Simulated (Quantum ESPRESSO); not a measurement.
## Relaxation of the atoms of CdS (P6_3mc, 12 atoms in the cell) at several settings

```
CELL_PARAMETERS angstrom
      4.11853     0.00000     0.00000
     -2.05927     3.56676     0.00000
      0.00000     0.00000    20.20948
ATOMIC_POSITIONS crystal
  Cd 0.00000 0.00000 0.00000
  Cd 0.00000 0.00000 0.50000
  Cd 0.66667 0.33333 0.83325
  Cd 0.33333 0.66667 0.33325
  Cd 0.66667 0.33333 0.16650
  Cd 0.33333 0.66667 0.66650
  S  0.00000 0.00000 0.87460
  S  0.00000 0.00000 0.37460
  S  0.66667 0.33333 0.70785
  S  0.33333 0.66667 0.20785
  S  0.66667 0.33333 0.04150
  S  0.33333 0.66667 0.54150
```

Base: PBE, GBRV 1.5 ultrasoft (PBE) pseudopotentials run with Quantum ESPRESSO. Its settings: ecutwfc = 40 Ry; ecutrho = 200 Ry; occupations = smearing; smearing = gaussian; degauss = 0.0099958 Ry; potentials = {Cd: cd_pbe_v1.uspp.F.UPF, S: s_pbe_v1.4.uspp.F.UPF}; K_POINTS = automatic 4 4 1 0 0 0; conv_thr = 1e-10 Ry. Starting volume 24.74 Å³ per atom.

Each line gives the change from the base single point and the result:

- calculation: scf → relax; tprnfor: true → default; tstress: true → default: largest force (vector length) 0.018 eV/Å; relaxation steps 3; free energy against the base single point -0.1 meV/atom.
- atoms moved at random; calculation: scf → relax; tprnfor: true → default; tstress: true → default; forc_conv_thr: default → 0.0012 Ry/bohr: largest force (vector length) 0.030 eV/Å; relaxation steps 6; free energy against the base single point -0.1 meV/atom.

The starting cell was generated: these elements placed on a structure prototype, without a prior relaxation; it need not be a known phase or ordering of this composition. Its lattice was rescaled by a random factor within 2.5 % of one.

Left out of this page: 1 run of the series stopped by limits of time or memory.
